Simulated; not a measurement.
Given:

End structure of the (113) surface of silicon, 1 pair of surface atoms bonded, Cl on both atoms of one pair (paired Si at depth 0.0 Å), H elsewhere (bottom of the slab: built like the top, H on every dangling bond, free):

```yaml
crystal:
  lattice:
    - [7.73575, 0.00000, 0.00000]
    - [1.93394, 6.41414, 0.00000]
    - [0.00000, 0.00000, 33.00000]
  atoms:
    - { symbol: Si, position: [0.08926, 0.00991, 0.28913] }
    - { symbol: Si, position: [0.40369, 0.00466, 0.28857] }
    - { symbol: Si, position: [0.40150, 0.35597, 0.29779] }
    - { symbol: Si, position: [0.91911, 0.36289, 0.29822] }
    - { symbol: Si, position: [0.13524, 0.46760, 0.33642] }
    - { symbol: Si, position: [0.63769, 0.44336, 0.33291] }
    - { symbol: Si, position: [0.53916, 0.80990, 0.34619] }
    - { symbol: Si, position: [0.05046, 0.82737, 0.34831] }
    - { symbol: Si, position: [0.27638, 0.90700, 0.38726] }
    - { symbol: Si, position: [0.76880, 0.91074, 0.38247] }
    - { symbol: Si, position: [0.68058, 0.27237, 0.39640] }
    - { symbol: Si, position: [0.18311, 0.27371, 0.39774] }
    - { symbol: Si, position: [0.41073, 0.36397, 0.43484] }
    - { symbol: Si, position: [0.90774, 0.36287, 0.43439] }
    - { symbol: Si, position: [0.81728, 0.72872, 0.44588] }
    - { symbol: Si, position: [0.31914, 0.72509, 0.44865] }
    - { symbol: Si, position: [0.54545, 0.81818, 0.48466] }
    - { symbol: Si, position: [0.04545, 0.81818, 0.48466] }
    - { symbol: Si, position: [0.95455, 0.18182, 0.49715] }
    - { symbol: Si, position: [0.45455, 0.18182, 0.49715] }
    - { symbol: Si, position: [0.68261, 0.27162, 0.53578] }
    - { symbol: Si, position: [0.18097, 0.27458, 0.53336] }
    - { symbol: Si, position: [0.08880, 0.63608, 0.54696] }
    - { symbol: Si, position: [0.59260, 0.63729, 0.54735] }
    - { symbol: Si, position: [0.81926, 0.72764, 0.58548] }
    - { symbol: Si, position: [0.31699, 0.72615, 0.58385] }
    - { symbol: Si, position: [0.22411, 0.09201, 0.59491] }
    - { symbol: Si, position: [0.73088, 0.08963, 0.59910] }
    - { symbol: Si, position: [0.95916, 0.19133, 0.63545] }
    - { symbol: Si, position: [0.45019, 0.17507, 0.63354] }
    - { symbol: Si, position: [0.36379, 0.53520, 0.64534] }
    - { symbol: Si, position: [0.86197, 0.55711, 0.64897] }
    - { symbol: Si, position: [0.09767, 0.64335, 0.68419] }
    - { symbol: Si, position: [0.58149, 0.63644, 0.68373] }
    - { symbol: Si, position: [0.41154, 0.98937, 0.69230] }
    - { symbol: Si, position: [0.09462, 0.99502, 0.69284] }
    - { symbol: H, position: [0.04205, 0.91539, 0.25092] }
    - { symbol: H, position: [0.49171, 0.91399, 0.24949] }
    - { symbol: H, position: [0.37177, 0.46831, 0.25772] }
    - { symbol: H, position: [0.89225, 0.47653, 0.25831] }
    - { symbol: H, position: [0.12866, 0.53451, 0.72446] }
    - { symbol: H, position: [0.60573, 0.52659, 0.72385] }
    - { symbol: Cl, position: [0.47217, 0.11432, 0.74646] }
    - { symbol: Cl, position: [0.97816, 0.11904, 0.74766] }
```

Slab: 44 atoms, 16.9 Å thick at the start with caps and adatoms; k 4x5x1, smearing 0.025 eV, dipole-corrected; 4 atoms held, the rest relaxed; no symmetry held; no spin, no spin-orbit, no U. It is one candidate, not shown to be the stable structure of the face.

Give the highest filled level below the top vacuum level at the level PBE.

5.57 eV

What is the computed gap of the slab on its k-mesh (PBE)?

1.00 eV
